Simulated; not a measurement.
**Cubic perovskite SrVO3: Voigt–Reuss–Hill shear modulus by level of theory**

No measured value is used here.

```csv
level (code),value (GPa),cell (Å³/atom)
LDA,127,10.74
PBE,___,11.48
r²SCAN+U (ortho-atomic projectors),95.8,11.27
r²SCAN,120,11.22
```

### Question
Complete the blanks.

### Answer

- PBE, value (GPa): 107

The crystal itself was run without spin with LDA, PBE, r²SCAN+U (ortho-atomic projectors), r²SCAN; a magnetic state was not tried in these runs. r²SCAN+U (ortho-atomic projectors): the run warned that the count of filled bands differs between k points. r²SCAN+U (ortho-atomic projectors) takes U_eff V 3.25 eV. Each level is taken at its own relaxed cell. Cutoffs differ between the levels. The program's density-functional and Hartree–Fock values are scalar-relativistic unless marked +SOC, with PAW data made under PBE.
